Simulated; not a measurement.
Start of a relaxation of Al-slab on WS2 (a run towards one local minimum of the spacing) (WS2 trigonal-prismatic (1H); the planes next to the gap being S below and Al above; layers strained to one cell):

```yaml
crystal:
  lattice:
    - [8.35888, 0.00000, 0.00000]
    - [-4.17944, 7.23900, 0.00000]
    - [0.00000, 0.00000, 31.00300]
  atoms:
    - { symbol: S, position: [0.23810, 0.04762, 0.29029] }
    - { symbol: S, position: [0.38095, 0.47619, 0.29029] }
    - { symbol: S, position: [0.52381, 0.90476, 0.29029] }
    - { symbol: S, position: [0.66667, 0.33333, 0.29029] }
    - { symbol: S, position: [0.80952, 0.76190, 0.29029] }
    - { symbol: S, position: [0.95238, 0.19048, 0.29029] }
    - { symbol: S, position: [0.09524, 0.61905, 0.29029] }
    - { symbol: W, position: [0.19048, 0.23810, 0.34093] }
    - { symbol: W, position: [0.33333, 0.66667, 0.34093] }
    - { symbol: W, position: [0.47619, 0.09524, 0.34093] }
    - { symbol: W, position: [0.61905, 0.52381, 0.34093] }
    - { symbol: W, position: [0.76190, 0.95238, 0.34093] }
    - { symbol: W, position: [0.90476, 0.38095, 0.34093] }
    - { symbol: W, position: [0.04762, 0.80952, 0.34093] }
    - { symbol: S, position: [0.23810, 0.04762, 0.39158] }
    - { symbol: S, position: [0.38095, 0.47619, 0.39158] }
    - { symbol: S, position: [0.52381, 0.90476, 0.39158] }
    - { symbol: S, position: [0.66667, 0.33333, 0.39158] }
    - { symbol: S, position: [0.80952, 0.76190, 0.39158] }
    - { symbol: S, position: [0.95238, 0.19048, 0.39158] }
    - { symbol: S, position: [0.09524, 0.61905, 0.39158] }
    - { symbol: Al, position: [0.22222, 0.11111, 0.48511] }
    - { symbol: Al, position: [0.22222, 0.44444, 0.48511] }
    - { symbol: Al, position: [0.22222, 0.77778, 0.48511] }
    - { symbol: Al, position: [0.55556, 0.11111, 0.48511] }
    - { symbol: Al, position: [0.55556, 0.44444, 0.48511] }
    - { symbol: Al, position: [0.55556, 0.77778, 0.48511] }
    - { symbol: Al, position: [0.88889, 0.11111, 0.48511] }
    - { symbol: Al, position: [0.88889, 0.44444, 0.48511] }
    - { symbol: Al, position: [0.88889, 0.77778, 0.48511] }
    - { symbol: Al, position: [0.11111, 0.88889, 0.55998] }
    - { symbol: Al, position: [0.11111, 0.22222, 0.55998] }
    - { symbol: Al, position: [0.11111, 0.55556, 0.55998] }
    - { symbol: Al, position: [0.44444, 0.88889, 0.55998] }
    - { symbol: Al, position: [0.44444, 0.22222, 0.55998] }
    - { symbol: Al, position: [0.44445, 0.55556, 0.55998] }
    - { symbol: Al, position: [0.77778, 0.88889, 0.55998] }
    - { symbol: Al, position: [0.77778, 0.22222, 0.55998] }
    - { symbol: Al, position: [0.77778, 0.55556, 0.55998] }
    - { symbol: Al, position: [0.00000, 0.00000, 0.63484] }
    - { symbol: Al, position: [0.00000, 0.33333, 0.63484] }
    - { symbol: Al, position: [0.00000, 0.66667, 0.63484] }
    - { symbol: Al, position: [0.33333, 0.00000, 0.63484] }
    - { symbol: Al, position: [0.33333, 0.33333, 0.63484] }
    - { symbol: Al, position: [0.33333, 0.66667, 0.63484] }
    - { symbol: Al, position: [0.66667, 0.00000, 0.63484] }
    - { symbol: Al, position: [0.66667, 0.33333, 0.63484] }
    - { symbol: Al, position: [0.66667, 0.66667, 0.63484] }
    - { symbol: Al, position: [0.22222, 0.11111, 0.70970] }
    - { symbol: Al, position: [0.22222, 0.44444, 0.70970] }
    - { symbol: Al, position: [0.22222, 0.77778, 0.70970] }
    - { symbol: Al, position: [0.55556, 0.11111, 0.70970] }
    - { symbol: Al, position: [0.55556, 0.44444, 0.70970] }
    - { symbol: Al, position: [0.55556, 0.77778, 0.70970] }
    - { symbol: Al, position: [0.88889, 0.11111, 0.70970] }
    - { symbol: Al, position: [0.88889, 0.44444, 0.70970] }
    - { symbol: Al, position: [0.88889, 0.77778, 0.70970] }
```

Calculation: PBE+D3(BJ) (plane waves to 420 eV, PAW). Spin–orbit coupling is left out. Its k-point mesh 5×5×1, Fermi–Dirac width 0.05 eV. A dipole correction is on.

Held fixed: the whole cell; x and y of atoms 40, 41, 42, 43, 44, 45, 46, 47, 48, 49, 50, 51, 52, 53, 54, 55, 56, 57 are held; free forces relaxed under 0.02 eV/Å.

Problem. What does it relax into, and how much energy is released?

Solution. The energy falls by 0.074 eV, and the end has space group P3, which the start had and the run cannot lower; the largest move of an atom within the cell is 0.120 Å (Al28).

```yaml
crystal:
  lattice:
    - [8.35888, 0.00000, 0.00000]
    - [-4.17944, 7.23900, 0.00000]
    - [0.00000, 0.00000, 31.00300]
  atoms:
    - { symbol: S, position: [0.23845, 0.04823, 0.29042] }
    - { symbol: S, position: [0.38107, 0.47594, 0.29029] }
    - { symbol: S, position: [0.52406, 0.90514, 0.29029] }
    - { symbol: S, position: [0.66667, 0.33333, 0.29041] }
    - { symbol: S, position: [0.80978, 0.76155, 0.29042] }
    - { symbol: S, position: [0.95177, 0.19022, 0.29042] }
    - { symbol: S, position: [0.09486, 0.61893, 0.29029] }
    - { symbol: W, position: [0.19009, 0.23844, 0.34122] }
    - { symbol: W, position: [0.33333, 0.66667, 0.34101] }
    - { symbol: W, position: [0.47640, 0.09541, 0.34126] }
    - { symbol: W, position: [0.61900, 0.52360, 0.34126] }
    - { symbol: W, position: [0.76156, 0.95166, 0.34122] }
    - { symbol: W, position: [0.90459, 0.38100, 0.34126] }
    - { symbol: W, position: [0.04834, 0.80991, 0.34122] }
    - { symbol: S, position: [0.23842, 0.04916, 0.39245] }
    - { symbol: S, position: [0.37985, 0.47651, 0.39240] }
    - { symbol: S, position: [0.52349, 0.90334, 0.39240] }
    - { symbol: S, position: [0.66667, 0.33333, 0.39249] }
    - { symbol: S, position: [0.81074, 0.76158, 0.39245] }
    - { symbol: S, position: [0.95084, 0.18926, 0.39245] }
    - { symbol: S, position: [0.09666, 0.62015, 0.39240] }
    - { symbol: Al, position: [0.22270, 0.10908, 0.48130] }
    - { symbol: Al, position: [0.22383, 0.44481, 0.48396] }
    - { symbol: Al, position: [0.22098, 0.77617, 0.48396] }
    - { symbol: Al, position: [0.55607, 0.11121, 0.48566] }
    - { symbol: Al, position: [0.55514, 0.44393, 0.48566] }
    - { symbol: Al, position: [0.55519, 0.77902, 0.48396] }
    - { symbol: Al, position: [0.89092, 0.11362, 0.48130] }
    - { symbol: Al, position: [0.88879, 0.44486, 0.48566] }
    - { symbol: Al, position: [0.88638, 0.77730, 0.48130] }
    - { symbol: Al, position: [0.11089, 0.88970, 0.55897] }
    - { symbol: Al, position: [0.11030, 0.22119, 0.55897] }
    - { symbol: Al, position: [0.11188, 0.55689, 0.55972] }
    - { symbol: Al, position: [0.44501, 0.88812, 0.55972] }
    - { symbol: Al, position: [0.44281, 0.22086, 0.56012] }
    - { symbol: Al, position: [0.44311, 0.55499, 0.55972] }
    - { symbol: Al, position: [0.77881, 0.88911, 0.55897] }
    - { symbol: Al, position: [0.77914, 0.22195, 0.56012] }
    - { symbol: Al, position: [0.77805, 0.55719, 0.56012] }
    - { symbol: Al, position: [0.00000, 0.00000, 0.63439] }
    - { symbol: Al, position: [0.00000, 0.33333, 0.63467] }
    - { symbol: Al, position: [0.00000, 0.66667, 0.63465] }
    - { symbol: Al, position: [0.33333, 0.00000, 0.63467] }
    - { symbol: Al, position: [0.33333, 0.33333, 0.63465] }
    - { symbol: Al, position: [0.33333, 0.66667, 0.63506] }
    - { symbol: Al, position: [0.66667, 0.00000, 0.63465] }
    - { symbol: Al, position: [0.66667, 0.33333, 0.63449] }
    - { symbol: Al, position: [0.66667, 0.66667, 0.63467] }
    - { symbol: Al, position: [0.22222, 0.11111, 0.71048] }
    - { symbol: Al, position: [0.22222, 0.44444, 0.71115] }
    - { symbol: Al, position: [0.22222, 0.77778, 0.71115] }
    - { symbol: Al, position: [0.55556, 0.11111, 0.71075] }
    - { symbol: Al, position: [0.55556, 0.44444, 0.71075] }
    - { symbol: Al, position: [0.55556, 0.77778, 0.71115] }
    - { symbol: Al, position: [0.88889, 0.11111, 0.71048] }
    - { symbol: Al, position: [0.88889, 0.44444, 0.71075] }
    - { symbol: Al, position: [0.88889, 0.77778, 0.71048] }
```
